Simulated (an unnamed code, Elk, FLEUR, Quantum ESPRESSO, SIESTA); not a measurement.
One structure in several programs: LaMnAlNi3 (P-6m2, 6 atoms in the cell)

Self-consistent single point.

```yaml
crystal:
  lattice:
    - [5.23543, 0.00000, 0.00000]
    - [-2.61772, 4.53402, 0.00000]
    - [0.00000, 0.00000, 3.92715]
  atoms:
    - { symbol: La, position: [0.00000, 0.00000, 0.00000] }
    - { symbol: Mn, position: [0.66667, 0.33333, 0.00000], spin: 4.0 }
    - { symbol: Al, position: [0.33333, 0.66667, 0.00000] }
    - { symbol: Ni, position: [0.50051, 0.00102, 0.50000] }
    - { symbol: Ni, position: [0.50051, 0.49949, 0.50000] }
    - { symbol: Ni, position: [0.99898, 0.49949, 0.50000] }
```
(The spins are starting values, not results.)

All programs got the same cell, k-point mesh and kind of occupations, and the same starting moments (Elk: a starting magnetic field on Mn instead; in the unnamed code's words: kpoints.mp_grid.grid = 5 5 5; magnetization.spin_polarized = true; scf.occupations.method = fermi_dirac; scf.occupations.width = 0.1 eV); potentials, basis and cutoffs are each program's usual ones.

```
code                                                                                                                                      model  pressure (GPa)  largest force (eV/Å)  size of the net moment (μB/atom)  k-points           cutoff
----------------  -----------------------------------------------------------------------------------------------------------------------------  --------------  --------------------  --------------------------------  --------  ---------------
unnamed                                                                                                         PBEsol, PAW files made with PBE           -4.49                 0.089                              0.60        15          default
SIESTA            GGA PBEsol, numerical atomic orbitals DZP, PseudoDojo PBEsol standard norm-conserving potentials (rewritten from UPF to PSML)           -5.21                 0.197                              0.60        63      grid 300 Ry
FLEUR                                                                           PBEsol, all-electron FLAPW (FLEUR), scalar-relativistic valence               –                 0.077                              0.60        15  Kmax 3.8 1/bohr
Elk                                                             PBEsol, all-electron FP-LAPW, Elk's shipped species files, default APW+lo basis               –                     –                              0.60        21         rgkmax 7
Quantum ESPRESSO                                                                           PBEsol, SSSP 1.1.2 efficiency (PBE) pseudopotentials           -4.32                 0.094                              0.60        15            50 Ry
```

A dash marks a value that a program does not give, or that is left out as unsure.

The spread over the programs that give each value: pressure within 0.89 GPa; largest force within 0.120 eV/Å; size of the net moment within 0.01 μB/atom.

The starting cell comes from a database of computed structures (which also holds hypothetical and non-ambient phases and stackings), without a prior relaxation at this level. On the unnamed code's run: Only Mn was given a starting moment; the Ni atoms ended with small moments (0.22 μB each) parallel to it, and no other magnetic order was tried. In the base run, with a pressure of about -4 GPa the cell is away from its equilibrium volume at this level.

Why do the programs differ, and what cannot be compared?

Differences of this kind can come from the potentials, where these differ, and from what each basis and cutoff leave unconverged. The valence holds different numbers of electrons (unnamed code 83, SIESTA 83, FLEUR 77, Quantum ESPRESSO 83). The zero of total energies and Fermi levels follows the potentials and each program's conventions, so they are not compared here. SIESTA uses small atom-centred bases, whose incompleteness enters pressures, forces and empty levels differently from a plane-wave cutoff. FLEUR and Elk treat all electrons, but the usual bases taken here (sphere radii, linearisation, local orbitals, empty states) were not tested for convergence, so the values are no reference for the others. The unnamed code's pressure is given at a fixed set of plane waves, as the other plane-wave codes print theirs; with its correction for the finite basis it is -4.42 GPa. Site moments depend on each program's spheres or projections; the total moment of the cell does not. The programs reduce the same mesh by symmetry to different extents, which changes the work and not the result. In the force vectors, SIESTA (by 0.105) lies more than 0.08 eV/Å from the median of the plane-wave programs.

Left out of this page: ABINIT (stopped by limits of time or memory).

Keys are those of the unnamed code.
